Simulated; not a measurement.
CsSnI3 under a change: biaxial strain −0.60 %, plane normal [001], relaxed out of plane

Take CsSnI₃ in the cubic perovskite structure (space group Pm-3m, No. 221; a = 6.2713 Å) as the base. Axes: x, y, z lie along the cube axes.

Now apply this change: biaxial strain −0.60 %, plane normal [001], relaxed out of plane (Cartesian); in-plane vectors clamped, the third vector and the atoms free.

Computed with Kohn–Sham DFT with the PBE functional, run with PAW and 420 eV plane waves, no spin-orbit coupling. Settings: 6×6×6 k-points, 0.05 eV Fermi–Dirac smearing.

```tsv
quantity	base	changed	shift
volume per atom	49.33 Å³	48.97 Å³	-0.36 Å³
space group	Pm-3m (No. 221)	P4/mmm (No. 123)	–
shortest interatomic distance	3.136 Å	3.117 Å	-0.019 Å
energy relative to the base (free energy F)	0 meV/atom	+0.8 meV/atom	+0.8 meV/atom
pressure (mean of the normal stresses, compression positive)	0.11 GPa	0.23 GPa	+0.12 GPa
band gap	0.45 eV	0.37 eV	-0.08 eV
gap character	–	direct at A	–
out-of-plane strain	–	+0.47 %	–
```

Final structure (turned so that z lies along the plane normal):

```
CELL_PARAMETERS angstrom
      6.23369     0.00000     0.00000
      0.00000     6.23369     0.00000
      0.00000     0.00000     6.30088
ATOMIC_POSITIONS crystal
  Cs 0.00000 0.00000 0.00000
  Sn 0.50000 0.50000 0.50000
  I  0.50000 0.00000 0.50000
  I  0.00000 0.50000 0.50000
  I  0.50000 0.50000 0.00000
```

Spin-orbit coupling, missing from the scalar runs, can matter with I. Whether these cells are dynamically stable was not tested. Many cubic perovskites are stable only at high temperature; tilts and polar distortions were not tested. k-point labels follow each cell's own Brillouin zone.
